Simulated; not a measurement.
DFT, PBE, plane waves, the program's default PAW files: fcc Cu, atoms displaced (Cu32), 32 atoms. Basis and mesh were picked for this test and aren't claimed converged.

```yaml
cell: 7.23, 7.23, 7.23 Å; 90, 90, 90°
distance_to_the_nearest_atom: 2.44 to 2.54 Å
task: single point
k mesh: 3×3×3
hamiltonian.xc: pbe
kind_of_files: paw
scf.occupations.method: fermi_dirac
scf.occupations.width: 0.1 eV
output.forces: true
accuracy: medium (default)
basis.precision: auto (default)
basis.xc_grid: 2 (default)
scf.eigensolver.kind: auto (default)
scf.mixing.algorithm: auto (default)
scf.mixing.preconditioner: auto (default)
scf.convergence.dr2_threshold: 3.77933e-07 (default)
scf.lower_state_search: light (default)
k-points after symmetry: 14
bands_at_the_start: 336
electrons: 608
plane waves at Γ: 7249
cutoff (eV): 420
FFT grid: 50×50×50
symmetry_operations: 1
```

It runs on a single node (Arm Neoverse V2, 96 cores on 1 socket, no SMT, 1 L3 cache group).

Wall times, medians of two to five repeats, each run alone on the node (launch to exit). Unless noted, each process is bound to its own block of adjacent cores. Build: release build for Arm (Neoverse V2), one process with threads. Other compilers and libraries give other times. Scratch files lie in a memory file system.

All on 32 threads. The candidates, on 32 cores each, agree within 1.0 meV/atom in energy, 10 meV/Å in forces (largest component):
A. --max-ram 10400MiB
B. --max-ram 200GiB
C. --max-ram 7700MiB
D. --max-ram 3120MiB
E. --max-ram 5700MiB
F. --max-ram 4220MiB

Which would you take for the shortest time to solution?

B and A, at 10 s to 11 s, level within 8 % or the scatter of repeats. At the other end D takes 2.1× as long.

```
candidate  wall time            repeats  SCF iterations
---------  ---------  -----------------  --------------
B               10 s  3 runs within 1 %               6
A               11 s  3 runs within 1 %               6
C               12 s  3 runs within 1 %               6
E               13 s  3 runs within 1 %               6
F               14 s  3 runs within 1 %               6
D               21 s  2 runs within 1 %               9
```

From the slowest to the fastest: The largest move is in band solves (diag): 19 s to 9.1 s. The plan models 3 GiB in the first run and 12 GiB in the second, and the runs differ in these notices: shell_response_left_out, slots_ram_shed. What the program resolved moves too: eigensolver slots from 1 to 14. In the fastest run the program took: scf.mixing.algorithm MSR1, scf.mixing.preconditioner Kerker, scf.eigensolver.kind band_cg, --slots 14, --kpoint-pools 1.

Keys are those of the program.
